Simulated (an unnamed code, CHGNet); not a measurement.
**Equilibrium lattice constant a of MgSe (P6₃mc, No. 186, 4 atoms in the cell; start mp-1018040; another space group than a measured phase of this formula) at several levels of theory**

No measured value is used here.

```
level (code)      value (Å)
---------------  ----------
CHGNet-r²SCAN         4.201
LDA (unnamed code)          4.171
PBE (unnamed code)     (withheld)
PBE-D4 (unnamed code)       4.209
r²SCAN (unnamed code)       4.222
```

Complete the blanks.


- PBE (unnamed code), value (Å): 4.257

CHGNet-r²SCAN, PBE, PBE-D4: the relaxation could not lower the start's symmetry, so the cell can be a saddle point above a distorted one. Cutoffs differ between the levels. The unnamed code's density-functional and Hartree–Fock values are scalar-relativistic unless marked +SOC, with PAW data made under PBE.

Machine-learned potentials (CHGNet-r²SCAN) are trained on DFT data: a solid inside that data is no test of them.

A start named mp-… is a Materials Project structure, which need not be a measured phase.
